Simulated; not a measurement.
By LDA and PBEsol, the system below comes out a metal.

Consider the following.

```yaml
crystal:
  lattice:
    - [2.85595, 0.00000, 0.00000]
    - [-1.42798, 2.47333, 0.00000]
    - [1.42798, 0.82444, 2.33188]
  atoms:
    - { symbol: Al, position: [0.00000, 0.00000, 0.00000] }
```

Space group of this cell: Fm-3m, fcc (Cu type). The cell is taken as given; by PBEsol its mean pressure is -1.4 GPa.

The current runs along the normal of the first two printed vectors, the (111) plane. All runs by the program, plane waves and PAW, without spin-orbit coupling; the base is PBEsol.

```json
[
 {"run": "base", "mean pressure (GPa)": "-1.4", "G/A, both spins (10¹⁵ S/m²)": "1.46"},
 {"run": "all lengths scaled by 0.98", "mean pressure (GPa)": "3.9", "G/A, both spins (10¹⁵ S/m²)": "1.46"},
 {"run": "all lengths scaled by 1.02", "mean pressure (GPa)": "-5.3", "G/A, both spins (10¹⁵ S/m²)": "1.46"},
 {"run": "lda in place of pbesol", "mean pressure (GPa)": "-3.2", "G/A, both spins (10¹⁵ S/m²)": "1.49"},
 {"run": "lengths across the current scaled by 0.98, ions clamped", "mean pressure (GPa)": "2.0", "G/A, both spins (10¹⁵ S/m²)": "1.49"},
 {"run": "lengths across the current scaled by 1.02, ions clamped", "mean pressure (GPa)": "-4.1", "G/A, both spins (10¹⁵ S/m²)": "(withheld)"},
 {"run": "lengths along the current scaled by 0.97, ions clamped", "mean pressure (GPa)": "1.1", "G/A, both spins (10¹⁵ S/m²)": "(withheld)"},
 {"run": "lengths along the current scaled by 1.03, ions clamped", "mean pressure (GPa)": "-3.4", "G/A, both spins (10¹⁵ S/m²)": "1.51"}
]
```

Problem. Some entries are withheld; supply them.

Solution. 
- lengths across the current scaled by 1.02, ions clamped, G/A, both spins (10¹⁵ S/m²): 1.42
- lengths along the current scaled by 0.97, ions clamped, G/A, both spins (10¹⁵ S/m²): 1.41
